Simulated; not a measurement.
Effect of P interstitial (started 2.25 Å from the nearest host atom), symmetric start on GaP

The reference is a 16-atom supercell of GaP in the zinc blende structure (space group F-43m, No. 216; a = 5.5060 Å) at its relaxed geometry.

The change: a neutral P interstitial (started 2.25 Å from the nearest host atom), symmetric start, atoms relaxed at fixed cell.

Method: PBE (plane waves to 420 eV, PAW, scalar-relativistic without spin-orbit coupling). Γ-centred 4×4×4 mesh, Fermi–Dirac width 0.01 eV.

```yaml
pressure: 3.8 GPa (base 0.0 GPa)
largest_displacement_of_a_host_atom_from_its_site_in_the_perfect_cell: 0.98 Å
final_site_of_the_added_atom: 3 P at 2.30 Å and 4 Ga at 2.58–2.62 Å
```

The cell is small, so the values are those of an ordered compound at a high defect concentration; dilute-limit values will differ. The mesh was chosen for an insulator and is coarse for the gapless case. The defect started on the symmetric site and kept its symmetry, so it may sit on a saddle. Starting moments died away, wholly or in part, for P interstitial (started 2.25 Å from the nearest host atom); another magnetic solution may exist. The defect cell is spin-polarised and ends with 0.0 μB.

The program is an electronic-structure code.
